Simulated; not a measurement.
**How far PBE and PBEsol part for Nb2O5, isotropic strain −0.55 %**

Take Nb2O5 (space group C2/m, No. 12; a = 12.9732 Å, b = 3.8444 Å, c = 4.0289 Å, α = γ = 90.00°, β = 90.64°; a cell from a computed database, its experimental status unchecked) as the base.

(Cell as relaxed with PBE.)

Levels (PAW, earlier PAW set): PBE (420 eV, no spin-orbit coupling); PBEsol (420 eV, spin-orbit coupling left out).

Each level relaxes its own structure.

| base | PBE | PBEsol |
|---|---|---|
| volume per atom | 14.35 Å³ | 13.90 Å³ |
| band gap | 2.35 eV | 2.19 eV |

The change: the cell is scaled by 0.9945 in all directions, atoms relaxed at fixed cell.

```tsv
quantity	PBE	PBEsol
pressure (mean of the normal stresses, compression positive)	2.48 GPa	2.84 GPa
smallest direct gap	2.96 eV	2.94 eV
band gap	2.34 eV	2.17 eV
shift of the gap caused by the change	-0.02 eV	-0.02 eV
```

PBE's pressure lies 0.36 GPa below PBEsol's; PBE's smallest direct gap lies 0.027 eV above PBEsol's; PBE's band gap lies 0.164 eV above PBEsol's; the two agree on the shift of the gap caused by the change. Neither level is exact; PBEsol is the comparison here, not a measurement.

Stability against distortions was not tested.
